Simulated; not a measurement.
The reference is SnSe$_{2}$ in the CdI2 type structure (space group P-3m1, No. 164; a = 3.794 Å, c = 5.742 Å; layered, stacked along the Cartesian z axis). Axes: x lies along a and z along c of the hexagonal cell.

The values are results of PBEsol-D3(BJ)/PAW, scalar-relativistic without spin-orbit coupling, earlier PAW set, not measurements.

Strains are applied to the cell and any free atomic positions relax; under biaxial strain the out-of-plane vector relaxes too.

One change was made to it. Results:

```tsv
quantity	base	after
pressure (mean of the normal stresses, compression positive)	0.0 GPa	0.7 GPa
shortest interatomic distance	2.704 Å	2.693 Å
```

### Question
Which of these changes matches the shifts?
A) uniaxial strain ε_yy = +1.23 %
B) biaxial strain −4.57 %, plane normal [001], relaxed out of plane
C) uniaxial strain ε_xx = −1.13 %
D) isotropic strain −2.36 %

### Answer
C, uniaxial strain ε_xx = −1.13 %. For comparison, the pressure in the other runs: isotropic strain −2.36 % gives 4.2 GPa; uniaxial strain ε_yy = +1.23 % gives -0.7 GPa; biaxial strain −4.57 %, plane normal [001], relaxed out of plane gives 4.3 GPa.

A case with no gap was solved on a k-mesh chosen for an insulator, which is coarse for it. No phonon test of stability was made. The final runs are not spin-polarised.
